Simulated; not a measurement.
The parent structure is MgO in the rock salt structure (space group Fm-3m, No. 225; a = 4.254 Å). Axes: x, y, z lie along the cube axes.

The values are results of DFT with PBE, PAW potentials and a 420 eV plane-wave cutoff, without spin-orbit coupling, not measurements.

Before the change:

```
Property    Result
--------  --------
Pressure  0.01 GPa
Band gap   4.46 eV
```

Perturbation: biaxial strain −1.00 %, plane normal [001], relaxed out of plane (Cartesian); in-plane vectors clamped, the third vector and the atoms free.

How does this affect the hole mass?

The hole mass amounts to 0.38 mₑ out of plane, 2.2 mₑ in plane (at Γ).

Predict the new energy relative to the base.

The energy grows by 1.9 meV/atom.

Estimate the effect on the pressure.

The pressure (mean of the normal stresses, compression positive) goes up by 2.10 GPa to 2.11 GPa.

How does this affect the band gap?

The band gap increases by 0.10 eV to 4.56 eV.

Estimate the effect on the ratio −ε⊥/ε∥.

The ratio −ε⊥/ε∥ comes out as 0.70.

Masses are band curvatures over ±0.01 Å⁻¹ around the edge. No phonon test of stability was made.
